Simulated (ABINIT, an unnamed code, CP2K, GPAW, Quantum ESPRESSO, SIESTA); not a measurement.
# One structure in several programs: CaAlSiH (P1, 4 atoms in the cell)

Self-consistent single point.

```
CELL_PARAMETERS angstrom
      4.14328     0.00000     0.00000
     -2.07164     3.58819     0.00000
      0.00000     0.00000     4.69823
ATOMIC_POSITIONS crystal
  Ca 0.99532 0.99900 0.99846
  Al 0.66927 0.32922 0.45868
  Si 0.33190 0.66752 0.56724
  H  0.67017 0.33760 0.08232
```

Shared settings, as the unnamed code writes them: kpoints.mp_grid.grid = 8 8 6; scf.occupations.method = fermi_dirac; scf.occupations.width = 0.0015 Ry. Potentials and cutoffs stand in the table.

```tsv
code	model	pressure (GPa)	largest force (eV/Å)	gap on the mesh (eV)	cutoff
GPAW	LDA (Perdew-Wang 92), GPAW PAW datasets LDA (gpaw-data 1.0.1)	-3.43	0.323	0.207	800 eV
unnamed code	LDA (PW92), PAW files made with PBE	-3.74	0.321	0.206	30.9 Ry
SIESTA	LDA PW92, numerical atomic orbitals DZP, PseudoDojo LDA standard norm-conserving potentials (rewritten from UPF to PSML)	1.65	0.390	0.229	grid 400 Ry
CP2K	LDA (Pade form), GPW, DZVP-MOLOPT-SR-GTH basis, GTH-PADE potentials (GTH_POTENTIALS)	-3.98	0.410	–	grid 500 Ry
Quantum ESPRESSO	LDA (PZ), GBRV 1.5 ultrasoft (LDA) pseudopotentials	-3.78	0.322	0.194	40 Ry
ABINIT	LDA (PW92), norm-conserving pseudopotentials (PseudoDojo nc-sr-04 LDA standard)	-3.91	0.319	0.203	37 Ha
```

Size of the force on each atom (eV/Å): Sizes of forces hide their directions.

| code | Ca1 | Al2 | Si3 | H4 |
|---|---|---|---|---|
| GPAW | 0.067 | 0.323 | 0.260 | 0.051 |
| unnamed code | 0.065 | 0.321 | 0.258 | 0.050 |
| SIESTA | 0.227 | 0.355 | 0.390 | 0.169 |
| CP2K | 0.087 | 0.410 | 0.254 | 0.217 |
| Quantum ESPRESSO | 0.066 | 0.322 | 0.259 | 0.050 |
| ABINIT | 0.065 | 0.319 | 0.256 | 0.059 |

A dash marks a value that a program does not give, or that is left out as unsure.

No gap is tabulated for CP2K: it is not read from that output, or partly filled or unconverged empty levels leave it unsure.

Gaps are read on the mesh.

The spread over the programs that give each value: pressure within 5.63 GPa; largest force within 0.091 eV/Å; gap on the mesh within 0.035 eV.

SIESTA and CP2K use small atom-centred bases, whose incompleteness enters pressures, forces and empty levels differently from a plane-wave cutoff. The unnamed code's pressure is given at a fixed set of plane waves, as the other plane-wave codes print theirs. The same LDA comes in different parametrisations, which differ slightly. In the pressure, SIESTA (by 5.42) lies more than 1 GPa from the median of the plane-wave programs. In the force vectors, SIESTA (by 0.276) and CP2K (by 0.211) lie more than 0.08 eV/Å from the median of the plane-wave programs.

The starting cell comes from a database of computed structures (which also holds hypothetical and non-ambient phases and stackings), without a prior relaxation at this level. Its atoms were displaced at random from the sites of space group no. 156.

Keys are those of the unnamed code.
